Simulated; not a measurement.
Starting structure for C on the 1x1 (100) surface of monoclinic HfO2 (cut with top plane 2 O), one in a 1x1 cell, started at the site 'bridge O-O (span 5.3 Å)'.

Host crystal: monoclinic HfO2, with a band gap (PBE, scalar-relativistic without spin-orbit coupling).

```yaml
crystal:
  lattice:
    - [5.21201, 0.00000, 0.00000]
    - [0.00000, 5.35246, 0.00000]
    - [0.00000, 0.00000, 28.50000]
  atoms:
    - { symbol: O, position: [0.18629, 0.86339, 0.33630] }
    - { symbol: O, position: [0.31371, 0.36339, 0.33630] }
    - { symbol: Hf, position: [0.07292, 0.16028, 0.37287] }
    - { symbol: Hf, position: [0.42708, 0.66028, 0.37287] }
    - { symbol: O, position: [0.73895, 0.90072, 0.39944] }
    - { symbol: O, position: [0.76105, 0.40072, 0.39944] }
    - { symbol: O, position: [0.24321, 0.43921, 0.42373] }
    - { symbol: O, position: [0.25679, 0.93921, 0.42373] }
    - { symbol: Hf, position: [0.55357, 0.17504, 0.45058] }
    - { symbol: Hf, position: [0.94643, 0.67504, 0.45058] }
    - { symbol: O, position: [0.66702, 0.50181, 0.48738] }
    - { symbol: O, position: [0.83298, 0.00181, 0.48738] }
    - { symbol: O, position: [0.16702, 0.67450, 0.51262] }
    - { symbol: O, position: [0.33298, 0.17450, 0.51262] }
    - { symbol: Hf, position: [0.05357, 0.00128, 0.54942] }
    - { symbol: Hf, position: [0.44643, 0.50128, 0.54942] }
    - { symbol: O, position: [0.74321, 0.73711, 0.57627] }
    - { symbol: O, position: [0.75679, 0.23711, 0.57627] }
    - { symbol: O, position: [0.23895, 0.27559, 0.60056] }
    - { symbol: O, position: [0.26105, 0.77559, 0.60056] }
    - { symbol: Hf, position: [0.57292, 0.01603, 0.62713] }
    - { symbol: Hf, position: [0.92708, 0.51603, 0.62713] }
    - { symbol: O, position: [0.68629, 0.31293, 0.66370] }
    - { symbol: O, position: [0.81371, 0.81293, 0.66370] }
    - { symbol: C, position: [0.25000, 0.06292, 0.69528] }
```

Level of theory: PBE (plane waves to 420 eV, PAW).

Slab: 25 atoms, 9.3 Å thick at the start under the adsorbate (thin: gaps and levels are the slab's own); k 4x4x1, smearing 0.01 eV, dipole-corrected; 12 atoms held, the rest relaxed; no symmetry held; spin-polarised, no spin-orbit, no U, no dispersion correction. Held atoms (counted from 1): 1, 2, 3, 4, 5, 6, 7, 8, 9, 10, 11, 12.

### Question
Which atoms move most when this structure relaxes, how far, and what energy is gained?

### Answer
the energy falls by 3.08 eV; the adsorbate paired with a surface O atom. The run ends with a moment of 1.9 μB a cell, a value that depends on the mesh. At the end it is bonded to Hf + O. In PBE it is, or lies within 0.03 eV of, the lowest of the starts that converged. Moves over a fifth of the largest (Å, atoms counted from 1):

```tsv
atom	Δx	Δy	Δz
O24	1.85	-0.88	0.68
C25	0.50	-1.37	-0.31
O23	0.43	-0.33	0.12
O17	0.13	0.06	0.49
```

Path of the relaxation:

```
step  E − E_final (eV)  largest force component (eV/Å)
----  ----------------  ------------------------------
1                3.078                           1.177
4                2.109                           1.731
8                0.626                           1.481
11               0.347                           0.816
13               0.217                           0.414
16               0.064                           0.151
19               0.005                           0.233
24               0.000                           0.026
```
